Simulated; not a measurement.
Subject: the formation energy of Mo_Fe in Fe (bcc, Im-3m). Reaction: 53 Fe (bcc) + Mo (bcc) → cell A.

A: a supercell of 54 sites of Fe (bcc, Im-3m) with Mo on a Fe site (8 Fe at 2.49 Å); spin state with PBE: Fe moments parallel, a small opposite moment on Mo (-0.5 μB), net moment 113.7 μB a cell.

Method: PAW, neutral cells at 0 K with nuclei at rest, on structures from PBE. The program runs with its default PAW set. Other levels take these structures. The lattices are those relaxed with PBE, so at other levels the solids can be strained, which adds to the spread. Larger cells are relaxed from a start prepared with the learned potential CHGNet, on a coarser mesh till forces fall under 0.03 eV/Å, which some starts already meet. A dispersion term (D3(BJ), or D4 for r2SCAN) was computed beside these levels and is taken off wherever the name lacks it. Space groups of crystals are read within 0.01 Å. Spin states are those reached from the starting moments, not proven ground states. Mesh and cell size may move defect energies by 0.1 eV or more. Cell A has symmetry Pm-3m within 0.02 Å and got no random move, so less symmetric positions, which may lie lower, weren't tried.

Levels: PBE, PBE+D3(BJ).

Problem. At which levels does the right-hand side lie lower?

Solution. none clearly. Uphill: PBE (0.10, though mesh and cell size may move it by as much); too close to call: PBE+D3(BJ) (-0.02) (values in eV; within 0.05 eV of zero counts as too close to call). The levels shown span 0.12 eV, from PBE+D3(BJ) (-0.02) to PBE (0.10).
